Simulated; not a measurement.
Start of a relaxation of rock-salt TiC (1 1 0) on tetragonal HfO2 (1 0 0), half a monolayer of Al at both interfaces (film strained to the substrate, started from cuts of the bulks and a machine-learned relaxation), prepared with a machine-learned potential:

```yaml
crystal:
  lattice:
    - [5.26406, 0.00000, -0.07428]
    - [0.00000, 7.20873, -0.03466]
    - [-0.84926, 0.76189, 29.76436]
  atoms:
    - { symbol: Hf, position: [0.45709, 0.22449, 0.05749] }
    - { symbol: Hf, position: [0.52995, 0.69694, 0.05242] }
    - { symbol: Hf, position: [0.04479, 0.97324, 0.11182] }
    - { symbol: Hf, position: [0.98290, 0.44845, 0.10342] }
    - { symbol: O, position: [0.59836, 0.97505, 0.03129] }
    - { symbol: O, position: [0.72025, 0.45024, 0.04845] }
    - { symbol: O, position: [0.13314, 0.07710, 0.05337] }
    - { symbol: O, position: [0.25064, 0.49076, 0.05695] }
    - { symbol: O, position: [0.76335, 0.18966, 0.10969] }
    - { symbol: O, position: [0.85478, 0.72968, 0.09665] }
    - { symbol: O, position: [0.28389, 0.24174, 0.12126] }
    - { symbol: O, position: [0.37446, 0.79941, 0.10848] }
    - { symbol: Hf, position: [0.54634, 0.19669, 0.17287] }
    - { symbol: Hf, position: [0.50338, 0.70838, 0.17160] }
    - { symbol: Hf, position: [0.00942, 0.92786, 0.23062] }
    - { symbol: Hf, position: [0.05411, 0.46395, 0.22616] }
    - { symbol: O, position: [0.74921, 0.94555, 0.17270] }
    - { symbol: O, position: [0.69503, 0.46412, 0.16263] }
    - { symbol: O, position: [0.24575, 0.98166, 0.17746] }
    - { symbol: O, position: [0.17139, 0.53984, 0.16372] }
    - { symbol: O, position: [0.85888, 0.20902, 0.23238] }
    - { symbol: O, position: [0.79648, 0.68254, 0.23247] }
    - { symbol: O, position: [0.37591, 0.28682, 0.23105] }
    - { symbol: O, position: [0.31011, 0.70882, 0.23072] }
    - { symbol: Hf, position: [0.56224, 0.18705, 0.29052] }
    - { symbol: Hf, position: [0.51848, 0.70164, 0.29149] }
    - { symbol: Hf, position: [0.08380, 0.94972, 0.34838] }
    - { symbol: Hf, position: [0.02228, 0.43211, 0.35058] }
    - { symbol: O, position: [0.76996, 0.93586, 0.29061] }
    - { symbol: O, position: [0.68915, 0.45429, 0.30531] }
    - { symbol: O, position: [0.26488, 0.97212, 0.28515] }
    - { symbol: O, position: [0.18436, 0.51929, 0.29390] }
    - { symbol: O, position: [0.82561, 0.17353, 0.35179] }
    - { symbol: O, position: [0.90912, 0.70723, 0.36532] }
    - { symbol: O, position: [0.33018, 0.20938, 0.34511] }
    - { symbol: O, position: [0.41520, 0.77723, 0.35490] }
    - { symbol: Hf, position: [0.53962, 0.19722, 0.40850] }
    - { symbol: Hf, position: [0.59767, 0.67919, 0.41534] }
    - { symbol: Hf, position: [0.04835, 0.91714, 0.46961] }
    - { symbol: Hf, position: [0.11877, 0.45079, 0.46480] }
    - { symbol: O, position: [0.71822, 0.95488, 0.42648] }
    - { symbol: O, position: [0.80546, 0.41961, 0.41223] }
    - { symbol: O, position: [0.20488, 0.02782, 0.41348] }
    - { symbol: O, position: [0.30050, 0.45825, 0.40320] }
    - { symbol: O, position: [0.95860, 0.20080, 0.48693] }
    - { symbol: O, position: [0.85966, 0.66610, 0.47175] }
    - { symbol: O, position: [0.46302, 0.28724, 0.47281] }
    - { symbol: O, position: [0.32897, 0.71142, 0.46293] }
    - { symbol: C, position: [0.16756, 0.29507, 0.61528] }
    - { symbol: C, position: [0.83726, 0.62742, 0.61475] }
    - { symbol: C, position: [0.50111, 0.95982, 0.61570] }
    - { symbol: C, position: [0.68134, 0.28976, 0.66871] }
    - { symbol: C, position: [0.34952, 0.62266, 0.66866] }
    - { symbol: C, position: [0.01572, 0.95596, 0.66899] }
    - { symbol: C, position: [0.52908, 0.95177, 0.72213] }
    - { symbol: C, position: [0.19496, 0.28582, 0.72187] }
    - { symbol: C, position: [0.86288, 0.61779, 0.72183] }
    - { symbol: C, position: [0.04246, 0.94722, 0.77502] }
    - { symbol: C, position: [0.70874, 0.28121, 0.77528] }
    - { symbol: C, position: [0.37633, 0.61327, 0.77533] }
    - { symbol: C, position: [0.88904, 0.61043, 0.82847] }
    - { symbol: C, position: [0.55601, 0.94265, 0.82838] }
    - { symbol: C, position: [0.22231, 0.27594, 0.82831] }
    - { symbol: C, position: [0.40233, 0.60318, 0.88193] }
    - { symbol: C, position: [0.06957, 0.93742, 0.88181] }
    - { symbol: C, position: [0.73783, 0.27309, 0.88174] }
    - { symbol: Ti, position: [0.34799, 0.12327, 0.67095] }
    - { symbol: Ti, position: [0.01532, 0.45616, 0.66746] }
    - { symbol: Ti, position: [0.68387, 0.78919, 0.67085] }
    - { symbol: Ti, position: [0.50446, 0.45955, 0.62068] }
    - { symbol: Ti, position: [0.16694, 0.79214, 0.62126] }
    - { symbol: Ti, position: [0.83910, 0.12960, 0.62080] }
    - { symbol: Ti, position: [0.70867, 0.78008, 0.77447] }
    - { symbol: Ti, position: [0.37621, 0.11448, 0.77450] }
    - { symbol: Ti, position: [0.04208, 0.44738, 0.77386] }
    - { symbol: Ti, position: [0.86262, 0.11884, 0.72277] }
    - { symbol: Ti, position: [0.52944, 0.45164, 0.72307] }
    - { symbol: Ti, position: [0.19609, 0.78427, 0.72292] }
    - { symbol: Ti, position: [0.06759, 0.43909, 0.87531] }
    - { symbol: Ti, position: [0.72915, 0.77202, 0.87712] }
    - { symbol: Ti, position: [0.40600, 0.10655, 0.87667] }
    - { symbol: Ti, position: [0.22306, 0.77657, 0.82644] }
    - { symbol: Ti, position: [0.88794, 0.10911, 0.82632] }
    - { symbol: Ti, position: [0.55642, 0.44279, 0.82964] }
    - { symbol: Al, position: [0.68463, 0.22657, 0.52371] }
    - { symbol: Al, position: [0.66246, 0.80099, 0.57167] }
    - { symbol: Al, position: [0.31798, 0.12977, 0.57249] }
    - { symbol: Al, position: [0.92235, 0.10700, 0.92496] }
    - { symbol: Al, position: [0.24279, 0.76226, 0.92533] }
    - { symbol: Al, position: [0.55192, 0.97497, 0.96889] }
```

Computed with PBE (plane waves to 420 eV, PAW). Scalar-relativistic, without spin–orbit coupling; the runs are not spin-polarised. Its k-point mesh 5×4×1, Fermi–Dirac width 0.05 eV.

Held fixed: cell quantities a, b, gamma; free forces relaxed under 0.04 eV/Å.

Question: What does it relax into, and how much energy is released?

Answer: The energy falls by 4.726 eV, and the end has space group P1.

```yaml
crystal:
  lattice:
    - [5.25406, -0.00450, -0.33269]
    - [-0.00701, 7.20558, -0.21588]
    - [-2.33281, 0.00619, 28.10534]
  atoms:
    - { symbol: Hf, position: [0.34174, 0.25269, 0.03228] }
    - { symbol: Hf, position: [0.34304, 0.71525, 0.04014] }
    - { symbol: Hf, position: [0.89776, 0.96386, 0.09450] }
    - { symbol: Hf, position: [0.86880, 0.44702, 0.09449] }
    - { symbol: O, position: [0.54107, 0.98194, 0.03432] }
    - { symbol: O, position: [0.57666, 0.47236, 0.03449] }
    - { symbol: O, position: [0.99797, 0.86911, 0.02874] }
    - { symbol: O, position: [0.10723, 0.48577, 0.04357] }
    - { symbol: O, position: [0.65340, 0.21117, 0.09955] }
    - { symbol: O, position: [0.70703, 0.71556, 0.10426] }
    - { symbol: O, position: [0.14938, 0.19348, 0.08904] }
    - { symbol: O, position: [0.23301, 0.79817, 0.10764] }
    - { symbol: Hf, position: [0.40386, 0.21741, 0.15821] }
    - { symbol: Hf, position: [0.46962, 0.70076, 0.16543] }
    - { symbol: Hf, position: [0.95713, 0.96674, 0.22808] }
    - { symbol: Hf, position: [0.01609, 0.47597, 0.22272] }
    - { symbol: O, position: [0.59809, 0.98151, 0.17813] }
    - { symbol: O, position: [0.67681, 0.45059, 0.16516] }
    - { symbol: O, position: [0.07251, 0.05657, 0.16645] }
    - { symbol: O, position: [0.16503, 0.47778, 0.15395] }
    - { symbol: O, position: [0.86463, 0.24388, 0.24679] }
    - { symbol: O, position: [0.76394, 0.70727, 0.22910] }
    - { symbol: O, position: [0.35636, 0.30699, 0.22913] }
    - { symbol: O, position: [0.25366, 0.74031, 0.22055] }
    - { symbol: Hf, position: [0.56738, 0.22376, 0.29311] }
    - { symbol: Hf, position: [0.50129, 0.73761, 0.28975] }
    - { symbol: Hf, position: [0.11353, 0.99562, 0.35208] }
    - { symbol: Hf, position: [0.05196, 0.48259, 0.35623] }
    - { symbol: O, position: [0.76360, 0.96421, 0.29339] }
    - { symbol: O, position: [0.68897, 0.50212, 0.31038] }
    - { symbol: O, position: [0.25994, 0.00089, 0.28530] }
    - { symbol: O, position: [0.17257, 0.56496, 0.29365] }
    - { symbol: O, position: [0.86152, 0.22108, 0.35807] }
    - { symbol: O, position: [0.95583, 0.76328, 0.37556] }
    - { symbol: O, position: [0.35592, 0.26229, 0.35067] }
    - { symbol: O, position: [0.44701, 0.81955, 0.35923] }
    - { symbol: Hf, position: [0.60261, 0.25923, 0.42035] }
    - { symbol: Hf, position: [0.65985, 0.73399, 0.42449] }
    - { symbol: Hf, position: [0.13006, 0.97816, 0.47785] }
    - { symbol: Hf, position: [0.20853, 0.50549, 0.48070] }
    - { symbol: O, position: [0.76684, 0.01459, 0.43945] }
    - { symbol: O, position: [0.85921, 0.47937, 0.42032] }
    - { symbol: O, position: [0.27420, 0.08348, 0.42231] }
    - { symbol: O, position: [0.35388, 0.52224, 0.41497] }
    - { symbol: O, position: [0.03479, 0.27603, 0.50051] }
    - { symbol: O, position: [0.96228, 0.73001, 0.48299] }
    - { symbol: O, position: [0.55879, 0.36001, 0.49082] }
    - { symbol: O, position: [0.45425, 0.77029, 0.48872] }
    - { symbol: C, position: [0.10252, 0.24168, 0.60612] }
    - { symbol: C, position: [0.77840, 0.55923, 0.59500] }
    - { symbol: C, position: [0.45766, 0.89551, 0.60950] }
    - { symbol: C, position: [0.65860, 0.24105, 0.66262] }
    - { symbol: C, position: [0.32295, 0.57299, 0.66204] }
    - { symbol: C, position: [0.99431, 0.90177, 0.66293] }
    - { symbol: C, position: [0.53694, 0.91087, 0.71948] }
    - { symbol: C, position: [0.20230, 0.24618, 0.71938] }
    - { symbol: C, position: [0.86936, 0.57810, 0.71938] }
    - { symbol: C, position: [0.07976, 0.91818, 0.77556] }
    - { symbol: C, position: [0.74669, 0.25037, 0.77509] }
    - { symbol: C, position: [0.41198, 0.58556, 0.77517] }
    - { symbol: C, position: [0.95626, 0.59256, 0.83194] }
    - { symbol: C, position: [0.62396, 0.92475, 0.83296] }
    - { symbol: C, position: [0.29181, 0.25621, 0.83222] }
    - { symbol: C, position: [0.50078, 0.59033, 0.88622] }
    - { symbol: C, position: [0.16758, 0.93309, 0.89152] }
    - { symbol: C, position: [0.83288, 0.27097, 0.88686] }
    - { symbol: Ti, position: [0.32745, 0.07085, 0.66557] }
    - { symbol: Ti, position: [0.99456, 0.40500, 0.66470] }
    - { symbol: Ti, position: [0.66047, 0.74046, 0.66580] }
    - { symbol: Ti, position: [0.44893, 0.40622, 0.61142] }
    - { symbol: Ti, position: [0.11776, 0.73012, 0.60977] }
    - { symbol: Ti, position: [0.79027, 0.06547, 0.61446] }
    - { symbol: Ti, position: [0.74405, 0.75047, 0.77450] }
    - { symbol: Ti, position: [0.41390, 0.08523, 0.77442] }
    - { symbol: Ti, position: [0.07881, 0.41789, 0.77419] }
    - { symbol: Ti, position: [0.87150, 0.07865, 0.72108] }
    - { symbol: Ti, position: [0.53717, 0.41247, 0.72039] }
    - { symbol: Ti, position: [0.20257, 0.74396, 0.72028] }
    - { symbol: Ti, position: [0.16174, 0.43030, 0.88100] }
    - { symbol: Ti, position: [0.82438, 0.76152, 0.88304] }
    - { symbol: Ti, position: [0.50275, 0.09887, 0.88367] }
    - { symbol: Ti, position: [0.28793, 0.75821, 0.82977] }
    - { symbol: Ti, position: [0.95720, 0.09014, 0.83022] }
    - { symbol: Ti, position: [0.62314, 0.42411, 0.83144] }
    - { symbol: Al, position: [0.82443, 0.34038, 0.54781] }
    - { symbol: Al, position: [0.54939, 0.73526, 0.55665] }
    - { symbol: Al, position: [0.28658, 0.08022, 0.56750] }
    - { symbol: Al, position: [0.04302, 0.13029, 0.93629] }
    - { symbol: Al, position: [0.36118, 0.74416, 0.93413] }
    - { symbol: Al, position: [0.73422, 0.93406, 0.98344] }
```
